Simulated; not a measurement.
Take SnTe in the rock salt structure (space group Fm-3m, No. 225; a = 6.289 Å) as the base.

One thing is altered: cell and atoms relaxed at P = 3 GPa.

Levels (PAW): PBEsol (420 eV, scalar-relativistic without spin-orbit coupling); r2SCAN (500 eV, scalar-relativistic without spin-orbit coupling); HSE06 (420 eV, no spin-orbit coupling); PBEsol+SOC (420 eV, noncollinear with spin-orbit coupling); HSE06+SOC (420 eV, noncollinear with spin-orbit coupling).

One geometry, relaxed with PBEsol, under each level:

Notes on the quantities. band gap:  (uncertain: the edge found is a saddle, as with inverted bands).

```csv
level,band gap,lowest conduction level above the VBM at special points,pressure
PBEsol,0.15 eV,L 0.33 eV; W 0.92 eV; X 1.95 eV; U 3.21 eV,2.99 GPa
r2SCAN,0.06 eV,L 0.08 eV; W 0.75 eV; X 1.97 eV; U 3.10 eV,5.10 GPa
HSE06,0.13 eV,L 0.15 eV; W 0.93 eV; X 1.98 eV; Γ 3.85 eV,–
PBEsol+SOC,0.22 eV,L 0.36 eV; W 0.97 eV; X 2.02 eV; U 3.07 eV,2.97 GPa
HSE06+SOC,0.30 eV,L 0.38 eV; W 1.11 eV; X 2.19 eV; Γ 3.42 eV,–
```

The other levels were not relaxed again; they use the same geometry. The hybrid gap comes from the SCF mesh plus the semilocal run's edge points and a few special points and is an upper bound. The spin-orbit shifts are approximate. With Te present, leaving out spin-orbit coupling can shift gaps and masses markedly. No symmetry-breaking start was tried, so stability is untested. Whether a small gap is open or closed can change with the level of theory.
